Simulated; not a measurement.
System: spinel ZnAl₂O₄. Method: r²SCAN-D4 (PAW).

Numerical settings: plane-wave cutoff 560 eV, 8×8×8 k mesh, Fermi–Dirac smearing 0.01 eV, scalar-relativistic PAW data made under PBE.

Properties against volume:

Shape and atoms are relaxed at each volume.

```
V (Å³/atom)  P (GPa)  direct gap at Γ (eV)
-----------  -------  --------------------
8.968           9.60                 5.148
9.155           4.55                 4.987
9.342           0.00                 4.831
9.529          -4.11                 4.679
9.716          -7.82                 4.530
```

A straight line through the gaps at Γ against ln V gives a volume deformation potential dE_g(Γ)/d ln V of -7.7 eV: the gap at Γ widens under compression.

Note: the bulk modulus comes from volumes at which shape and atoms were relaxed.
